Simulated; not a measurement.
Start from GeTe (space group R3m, No. 160; a = 4.1622 Å, c = 10.4635 Å (hexagonal axes)).

Perturbation: a hydrostatic pressure of 0.9 GPa.

Levels (PAW): PBEsol (420 eV, scalar-relativistic without spin-orbit coupling); r2SCAN (500 eV, no spin-orbit coupling); HSE06 (420 eV, no SOC).

One geometry, relaxed with PBEsol, under each level:

| level | band gap | lowest conduction level above the VBM at special points | pressure |
|---|---|---|---|
| PBEsol | 0.43 eV | L 0.43 eV; T 0.51 eV; H₂ 1.15 eV; H₀ 1.15 eV | 0.90 GPa |
| r2SCAN | 0.40 eV | L 0.40 eV; T 0.42 eV; H₂ 1.17 eV; H₀ 1.17 eV | 2.86 GPa |
| HSE06 | (withheld) | (withheld) | – |

**Question.** Give the withheld HSE06 results.

**Answer.** 
- HSE06, band gap: 0.58 eV
- HSE06, lowest conduction level above the VBM at special points: L 0.58 eV; T 0.65 eV; H₂ 1.42 eV; Γ 3.74 eV

Single points use the geometry relaxed with PBEsol. Their cutoffs differ, which shifts pressures a little. HSE06 gaps are upper bounds (no full band path). Spin-orbit coupling, missing from the scalar runs, can matter with Te. Load acts through the strain it causes; cell and atoms are relaxed under it. Whether these cells are dynamically stable was not tested.
